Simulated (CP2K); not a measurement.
A self-consistent single point of KF (I4mm, 2 atoms in the cell) with CP2K

Method: PBE, GPW, DZVP-MOLOPT-SR-GTH basis, GTH-PBE potentials (GTH_POTENTIALS) (CP2K).

Input:

```
&GLOBAL
  PROJECT bulk
  RUN_TYPE ENERGY_FORCE
  PRINT_LEVEL LOW
&END GLOBAL
&FORCE_EVAL
  METHOD Quickstep
  STRESS_TENSOR ANALYTICAL
  &DFT
    BASIS_SET_FILE_NAME BASIS_MOLOPT
    POTENTIAL_FILE_NAME GTH_POTENTIALS
    &QS
      METHOD GPW
      EPS_DEFAULT 1E-10
    &END QS
    &MGRID
      CUTOFF 550
      REL_CUTOFF 60
      NGRIDS 5
    &END MGRID
    &SCF
      SCF_GUESS ATOMIC
      EPS_SCF 1E-6
      MAX_SCF 100
      ADDED_MOS 4
      &DIAGONALIZATION
        ALGORITHM STANDARD
      &END DIAGONALIZATION
      &MIXING
        METHOD BROYDEN_MIXING
        ALPHA 0.4
        NBUFFER 10
        BETA 1.5
      &END MIXING
      &SMEAR ON
        METHOD FERMI_DIRAC
        ELECTRONIC_TEMPERATURE [K] 580.23
      &END SMEAR
    &END SCF
    &KPOINTS
      SCHEME MONKHORST-PACK 4 4 4
      GAMMA_CENTERED T
    &END KPOINTS
    &XC
      &XC_FUNCTIONAL PBE
      &END XC_FUNCTIONAL
    &END XC
    &PRINT
      &MO
        EIGENVALUES T
        OCCUPATION_NUMBERS T
        NDIGITS 8
        FILENAME mo
        &EACH
          QS_SCF 0
        &END EACH
        ADD_LAST NUMERIC
      &END MO
      &MULLIKEN OFF
      &END MULLIKEN
    &END PRINT
  &END DFT
  &SUBSYS
    &CELL
      ABC 3.80193600 3.80193586 3.80193610
      ALPHA_BETA_GAMMA 60.00000627 60.00000084 59.99999880
      PERIODIC XYZ
    &END CELL
    &COORD
      SCALED
      K        0.00929900     0.00929900    -0.00929900
      F        0.50000000     0.50000000     0.50000000
    &END COORD
    &KIND K
      BASIS_SET DZVP-MOLOPT-SR-GTH
      POTENTIAL GTH-PBE-q9
    &END KIND
    &KIND F
      BASIS_SET DZVP-MOLOPT-SR-GTH
      POTENTIAL GTH-PBE-q7
    &END KIND
  &END SUBSYS
  &PRINT
    &FORCES ON
    &END FORCES
    &STRESS_TENSOR ON
    &END STRESS_TENSOR
  &END PRINT
&END FORCE_EVAL
```

Output, abridged:

```
 GLOBAL| Method name                                                        CP2K
 GLOBAL| Project name                                                       bulk
 GLOBAL| Run type                                                   ENERGY_FORCE

 TOTAL NUMBERS AND MAXIMUM NUMBERS

  Total number of            - Atomic kinds:                                   2
                             - Atoms:                                          2
                             - Shell sets:                                     2
                             - Shells:                                        11
                             - Primitive Cartesian functions:                 11
                             - Cartesian basis functions:                     29
                             - Spherical basis functions:                     27

  Maximum angular momentum of- Orbital basis functions:                        2
                             - Local part of the GTH pseudopotential:          2
                             - Non-local part of the GTH pseudopotential:      3

 SCF PARAMETERS         Density guess:                                    ATOMIC
                        max_scf:                                             100
                        max_diis:                                              4
                        eps_scf:                                        1.00E-06
                        eps_diis:                                       1.00E-01
                        eps_eigval:                                     1.00E-05
                        level_shift [a.u.]:                             0.000000
                        added MOs                                         4    0
                        Mixing method:                            BROYDEN_MIXING
                                                charge density mixing in g-space
                        Smear method:                                FERMI_DIRAC
                        Electronic temperature [K]:                        580.2
                        Electronic temperature [a.u.]:                  1.84E-03
                        Accuracy threshold:                             1.00E-10
                        No outer SCF

 Extrapolation method: initial_guess

 Number of electrons:                                                         16
 Number of occupied orbitals:                                                  8
 Number of molecular orbitals:                                                12

 Number of orbital functions:                                                 27
 Number of independent orbital functions:                                     27

 SCF WAVEFUNCTION OPTIMIZATION

  Step     Update method      Time    Convergence         Total energy    Change
     1 NoMix/Diag. 0.40E+00      -     2.03055050       -52.6222066828 -5.26E+01
     2 Broy./Diag. 0.40E+00      -     0.06462215       -51.0057624266  1.62E+00
     3 Broy./Diag. 0.40E+00      -     0.04131446       -52.2120879299 -1.21E+00
     4 Broy./Diag. 0.40E+00      -     0.02863712       -52.5335057507 -3.21E-01
     5 Broy./Diag. 0.40E+00      -     0.01321457       -52.4343966986  9.91E-02
     6 Broy./Diag. 0.40E+00      -     0.01025517       -52.6621581975 -2.28E-01
     7 Broy./Diag. 0.40E+00      -     0.00264315       -52.5853706694  7.68E-02
   [... 5 lines left out ...]
    13 Broy./Diag. 0.40E+00      -     0.00001718       -52.6221205070 -7.17E-05
    14 Broy./Diag. 0.40E+00      -     0.00001951       -52.6221070801  1.34E-05
    15 Broy./Diag. 0.40E+00      -     0.00000416       -52.6221038282  3.25E-06
    16 Broy./Diag. 0.40E+00      -     0.00000164       -52.6221042074 -3.79E-07
    17 Broy./Diag. 0.40E+00      -     0.00000027       -52.6221050586 -8.51E-07

  *** SCF run converged in    17 steps ***

  Electronic density on regular grids:        -15.9999999982        0.0000000018
  Core density on regular grids:               15.9999999994       -0.0000000006
  Total charge density on r-space grids:        0.0000000012
  Total charge density g-space grids:           0.0000000012

  Overlap energy of the core charge distribution:               0.00000000000000
  Self energy of the core charge distribution:               -121.43662805657317
  Core Hamiltonian energy:                                     31.70843982891997
  Hartree energy:                                              46.21077722649158
  Exchange-correlation energy:                                 -9.10469405741279
  Electronic entropic energy:                                  -0.00000000000000
  Fermi energy:                                                 0.07765484283658

  Total energy:                                               -52.62210505857442
  Total energy (extrapolated to T->0):                        -52.62210505857442

 ENERGY| Total FORCE_EVAL ( QS ) energy [hartree]            -52.622105105304904

 FORCES| Atomic forces [hartree/bohr]
 FORCES|   Atom     x               y               z               |f|
 FORCES|      1 -1.09335949E-03 -6.31256019E-04  8.92189805E-04   1.54593719E-03
 FORCES|      2  4.11703474E-04  2.37825986E-04 -3.35919945E-04   5.82153897E-04
 FORCES| Sum    -6.81656017E-04 -3.93430033E-04  5.56269860E-04
 FORCES| Total atomic force                                       9.63783312E-04

 STRESS| Analytical stress tensor [bar]
 STRESS|                        x                   y                   z
 STRESS|      x        1.05736038880E+04   5.33813122383E+02  -3.89177565263E+02
 STRESS|      y        5.33813122383E+02   9.95810789595E+03  -2.24353779303E+02
 STRESS|      z       -3.89177565263E+02  -2.24353779303E+02   1.01161477243E+04
 STRESS| 1/3 Trace                                             1.02159531694E+04
```

The run converged in 17 iterations.

The starting cell has typed, rounded lattice constants, without a prior relaxation at this level. Its lattice was rescaled by up to half a per cent. One atom was moved a little off its site on purpose. Values carry the incompleteness of an atom-centred basis.
